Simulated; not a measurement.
Pressure series in BaHfO3

The parent structure is BaHfO₃ in the cubic perovskite structure (space group Pm-3m, No. 221; a = 4.158 Å).

Cell and atoms are relaxed at each pressure.

Levels (PAW): PBEsol (420 eV, spin-orbit coupling left out); HSE06 (420 eV, without spin-orbit coupling).

Band gaps by level, all at the geometries relaxed with PBEsol:

| case | PBEsol | HSE06 |
|---|---|---|
| base | 3.58 eV | 5.21 eV |
| pressure −2 GPa | 3.56 eV | (withheld) |
| pressure −1 GPa | 3.57 eV | 5.20 eV |
| pressure 1.5 GPa | 3.60 eV | 5.23 eV |
| pressure 3 GPa | 3.62 eV | (withheld) |
| pressure 5 GPa | 3.63 eV | 5.27 eV |
| pressure 7.5 GPa | 3.66 eV | (withheld) |
| pressure 10 GPa | 3.66 eV | 5.33 eV |

### Question
Some entries are withheld; estimate them.

### Answer

- pressure −2 GPa, HSE06: 5.19 eV
- pressure 3 GPa, HSE06: 5.25 eV
- pressure 7.5 GPa, HSE06: 5.30 eV

Single points use the geometry relaxed with PBEsol. The hybrid gap comes from the SCF mesh plus the semilocal run's edge points and a few special points and is an upper bound. Spin-orbit coupling, missing from the scalar runs, can matter with Hf. Load acts through the strain it causes; cell and atoms are relaxed under it. Stability against distortions was not tested. Competing high-pressure phases were not computed. The base started in P4mm and relaxed to Pm-3m at this level.
